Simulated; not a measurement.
# Response to strain in Al

Take Al in the fcc (Cu type) structure (space group Fm-3m, No. 225; a = 4.041 Å; relaxed with 0.1 eV smearing) as the base. Axes: x, y, z lie along the cube axes.

Strains are applied to the cell and any free atomic positions relax; under biaxial strain the out-of-plane vector relaxes too.

Calculations: PBE (PAW; 420 eV plane waves; spin-orbit coupling left out), earlier PAW set.

Candidates:
(a) strain tensor (xx, yy, zz, yz, xz, xy) = (−1.95, −1.66, −0.73, −0.29, −1.01, +0.20) %
(b) isotropic strain +3.62 %
(c) isotropic strain −1.43 %
(d) biaxial strain −1.71 %, plane normal [111], relaxed out of plane
(e) strain tensor (xx, yy, zz, yz, xz, xy) = (+1.33, +0.97, +1.40, +0.33, +0.77, +1.20) %

Notes on the quantities. energy relative to the base: free energy F.

Task: Order them by energy relative to the base, lowest first.

Result: (d) biaxial strain −1.71 %, plane normal [111], relaxed out of plane (+3.8 meV/atom), (e) strain tensor (xx, yy, zz, yz, xz, xy) = (+1.33, +0.97, +1.40, +0.33, +0.77, +1.20) % (+6.2 meV/atom), (c) isotropic strain −1.43 % (+7.7 meV/atom), (a) strain tensor (xx, yy, zz, yz, xz, xy) = (−1.95, −1.66, −0.73, −0.29, −1.01, +0.20) % (+9.0 meV/atom), (b) isotropic strain +3.62 % (+41 meV/atom)

Stability against distortions was not tested.
